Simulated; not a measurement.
Data:

```
CELL_PARAMETERS angstrom
      0.00000     2.71257     2.71257
      3.43297     0.00000     2.71257
      3.43297     2.71257     0.00000
ATOMIC_POSITIONS crystal
  S  0.75000 0.75000 0.75000
  Cd 0.00000 0.00000 0.00000
```

No spin polarisation.

Level of theory: plane-wave PAW DFT at the PBEsol level (unnamed code 420 eV), scalar-relativistic without spin-orbit coupling, earlier PAW set. Γ-centred 10×10×10 mesh, Fermi–Dirac width 0.05 eV.

Predict the gap character.

Direct at Γ.

What band gap does the calculation give?

0.44 eV.

What electron mass does the calculation give?

0.11 mₑ along x, 0.061 mₑ across (at Γ).

Load acts through the strain it causes; cell and atoms are relaxed under it. Masses are band curvatures over ±0.01 Å⁻¹ around the edge. Beyond what the load breaks, stability against distortions was not tested. The cell was made from CdS in the zinc blende structure (space group F-43m, No. 216) by this change: uniaxial stress, 8 GPa tension along x. Under this load the cell stretches strongly along x and becomes tetragonal (I-4m2), but each atom keeps its four nearest neighbours.
